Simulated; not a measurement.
Consider a (110) superlattice of 7 layers of MgSe and 7 of CdSe (both in the rock salt type), in-plane lattice that of MgSe; the cell holds Mg7Se14Cd7 (CdSe held in this type, which need not be the stable form).

Method: PBE (plane waves to 420 eV, PAW). No spin–orbit coupling; PBE gaps are too small against experiment. Its k-point mesh 8×6×1, Fermi–Dirac width 0.01 eV.

Predict its period and gap.

period: 28.41 Å
in-plane lattice vector: 3.895 Å
PBE gap of the superlattice over the mesh and listed points off it: under 0.05 eV, which this mesh can't tell from a semimetal (rock salt CdSe strained to MgSe has overlapping bands in PBE)
